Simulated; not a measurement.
Given:

```yaml
crystal:
  lattice:
    - [3.62322, 0.00000, 0.00000]
    - [-1.81161, 3.13780, 0.00000]
    - [0.00000, 0.00000, 5.78283]
  atoms:
    - { symbol: Zr, position: [0.00000, 0.00000, 0.00000] }
    - { symbol: Se, position: [0.33333, 0.66667, 0.28002] }
    - { symbol: Se, position: [0.66667, 0.33333, 0.71998] }
```

No spin polarisation.

Calculations: PBEsol-D3(BJ), scalar-relativistic without spin-orbit coupling. Settings: 18×18×10 k-points, 0.1 eV Fermi–Dirac smearing.

Question: Predict the band gap, pressure and space group.

Answer: The band gap is zero. The pressure (mean of the normal stresses, compression positive) is 1.5 GPa and the space group is P-3m1 (No. 164).

The cells carry an imposed strain or load. Stability against distortions was not tested. The final runs are not spin-polarised. The cell was made from ZrSe2 in the CdI2 type structure (space group P-3m1, No. 164; layered, stacked along the Cartesian z axis) by this change: isotropic strain −1.00 %. A zero or small gap of ZrSe2 can be the functional's error rather than a property of the material.
